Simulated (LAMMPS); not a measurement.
An MD run on a free film of C (diamond structure), 20 Å thick, normal along [111] of the conventional cell, 2160 atoms, heated at 6.0e+12 K/s.

All values are model results, not measurements: classical MD, pair style gw, file SiC.gw (LAMMPS).

| T (K) | share of atoms, solid-like share | share of atoms, share moved over 2 Å |
|---|---|---|
| 1200 | 0.970 | 0.000 |
| 1320 | 0.957 | 0.000 |
| 1440 | 0.940 | 0.000 |
| 1560 | 0.934 | 0.000 |
| 1680 | 0.917 | 0.000 |
| 1800 | 0.885 | 0.000 |
| 1920 | 0.862 | 0.000 |
| 2040 | 0.836 | 0.000 |
| 2160 | 0.798 | 0.000 |
| 2280 | 0.740 | 0.000 |
| 2400 | 0.709 | 0.000 |
| 2520 | 0.656 | 0.008 |
| 2640 | 0.508 | 0.093 |
| 2760 | 0.017 | 0.932 |
| 2880 | 0.005 | 0.960 |
| 3000 | 0.006 | 0.964 |

Main features:
- melting temperature on heating: about 2700 K (steps of 120 K)
- first temperature step at which 5 % of the atoms have moved over 2 Å: 2640 K

Caution: the potential SiC.gw is made for SiC, not for the elements. Caution: at ambient pressure real C sublimes or decomposes before or as it melts, so this liquid is the model's. Caution: in nature this polymorph isn't the stable one over the whole range of temperature at this pressure, and short runs keep a crystal in its starting form.
